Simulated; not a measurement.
System: CaF2 (Pnma, No. 62, 12 atoms in the cell; start mp-10464; a measured phase of this formula has another space group). Method: PBE0 (PAW).

Settings: plane-wave cutoff 460 eV, 4×6×4 k mesh (along the axes of the cell as run), Fermi–Dirac smearing 0.01 eV, scalar-relativistic PAW data made under PBE.

Cell (relaxed with PBEsol):

```
CaF2
1.0
    5.90363     0.00000     0.00000
    0.00000     3.56397     0.00000
    0.00000     0.00000     6.95192
Ca F
4 8
Cartesian
  1.47879   0.89099   6.19810
  4.42484   2.67298   0.75382
  1.47302   2.67298   2.72214
  4.43060   0.89099   4.22978
  2.84313   0.89099   1.13173
  3.06050   2.67298   5.82019
  0.10868   2.67298   4.60769
  5.79494   0.89099   2.34423
  3.79053   2.67298   2.95008
  2.11310   0.89099   4.00184
  5.06491   0.89099   6.42604
  0.83872   2.67298   0.52588
```

Task: Estimate the band gap that the calculation returns.

Result: 
- band gap = 10.85 eV (on the SCF k mesh) (direct)

Note: cell and atoms aren't relaxed at this level (largest force component 0.03 eV/Å, pressure 2.4 GPa).

Computed values are for the static lattice.

A start named mp-… is a Materials Project structure, which need not be a measured phase.
